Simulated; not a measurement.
Consider SiO₂ (space group P6_222, No. 180; a = 5.1055 Å, c = 5.5850 Å).

Method: PBE (PAW, scalar-relativistic without spin-orbit coupling).

For the base:

The lattice parameter a is 5.105 Å and the smallest direct gap comes out as 5.73 eV.

Now apply this change: cell and atoms relaxed at a pressure of 2.1 GPa.

Q: Estimate the effect on the lattice parameter a and smallest direct gap.

A: The lattice parameter a falls by 0.030 Å, from 5.105 Å to 5.075 Å; the smallest direct gap grows by 0.06 eV, from 5.73 eV to 5.79 eV.

Load acts through the strain it causes; cell and atoms are relaxed under it. No phonon test of stability was made.
